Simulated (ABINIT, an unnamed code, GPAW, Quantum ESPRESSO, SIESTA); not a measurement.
**Code comparison for SiMo3 (Pm-3n, 8 atoms in the cell)**

Self-consistent single point.

```yaml
crystal:
  lattice:
    - [4.87063, 0.00000, 0.00000]
    - [0.00000, 4.87063, 0.00000]
    - [0.00000, 0.00000, 4.87063]
  atoms:
    - { symbol: Si, position: [0.50000, 0.50000, 0.50000] }
    - { symbol: Si, position: [0.00000, 0.00000, 0.00000] }
    - { symbol: Mo, position: [0.00000, 0.50000, 0.25000] }
    - { symbol: Mo, position: [0.00000, 0.50000, 0.75000] }
    - { symbol: Mo, position: [0.25000, 0.00000, 0.50000] }
    - { symbol: Mo, position: [0.75000, 0.00000, 0.50000] }
    - { symbol: Mo, position: [0.50000, 0.25000, 0.00000] }
    - { symbol: Mo, position: [0.50000, 0.75000, 0.00000] }
```

All programs got the same cell, k-point mesh and kind of occupations (in the unnamed code's words: kpoints.mp_grid.grid = 5 5 5; scf.occupations.method = gaussian; scf.occupations.width = 0.0147 Ry); potentials, basis and cutoffs are each program's usual ones.

```
code                                                                                                                                model  pressure (GPa)  k-points       cutoff
----------------  -----------------------------------------------------------------------------------------------------------------------  --------------  --------  -----------
GPAW                                                                                         PBE, GPAW PAW datasets PBE (gpaw-data 1.0.1)            4.98        10       550 eV
unnamed                                                                                                            PBE, default PAW files            5.10        10      30.9 Ry
ABINIT                                                                                                        PBE, PAW (JTH v2.0 PBE PAW)            5.41        10        20 Ha
SIESTA            GGA PBE, numerical atomic orbitals DZP, PseudoDojo PBE standard norm-conserving potentials (rewritten from UPF to PSML)            5.86        63  grid 300 Ry
Quantum ESPRESSO                                                          PBE, PseudoDojo standard norm-conserving (PBE) pseudopotentials            5.36        10        80 Ry
```

The spread over the programs that give each value: pressure within 0.88 GPa.

The starting cell comes from a database of computed structures (which also holds hypothetical and non-ambient phases and stackings), without a prior relaxation at this level. Its lattice was rescaled by a random factor within 2.5 % of one. On the unnamed code's run: Spin polarisation is off. In the base run, with a pressure of about 5 GPa the cell is away from its equilibrium volume at this level.

**Question.** Why do the programs differ, and what cannot be compared?

**Answer.** Differences of this kind can come from the potentials, where these differ, and from what each basis and cutoff leave unconverged. The zero of total energies and Fermi levels follows the potentials and each program's conventions, so they are not compared here. SIESTA uses small atom-centred bases, whose incompleteness enters pressures, forces and empty levels differently from a plane-wave cutoff. The unnamed code's pressure is given at a fixed set of plane waves, as the other plane-wave codes print theirs; with its correction for the finite basis it is 5.15 GPa. The unnamed code's smearing width of 0.0147 Ry equals the 0.2 eV of the others to well under one per cent, so smearing does not explain the spread. The programs reduce the same mesh by symmetry to different extents, which changes the work and not the result.

Left out of this page: Elk and FLEUR (not drawn, or without a comparable value).

The unnamed code is a first-principles code.

Keys are those of the unnamed code.
